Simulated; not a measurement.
For MoSi2 (model structure, started from the fluorite type, Fm-3m, No. 225, 3 atoms in the cell), PBEsol (plane waves, PAW) gives:

* **lattice constant a**: 5.798 Å
* **formation enthalpy**: 0.292 eV/atom

Question: What does PBE-D3(BJ) (plane waves, PAW) give for the same quantities?

Answer: 
- lattice constant a: 5.786 Å (falls by 0.2 %)
- formation enthalpy: 0.319 eV/atom (grows by 0.027 eV/atom)

Changes are worked out from the printed values.

Unless a cell is named, each level is at its own relaxed cell (PBEsol 16.24, PBE-D3(BJ) 16.14 Å³/atom).

The program's density-functional and Hartree–Fock values are scalar-relativistic unless marked +SOC, with PAW data made under PBE.

A model structure was made by putting elements into a prototype or built by hand; it is no filed structure, need not be a known phase, and can be a saddle point held by its symmetry.
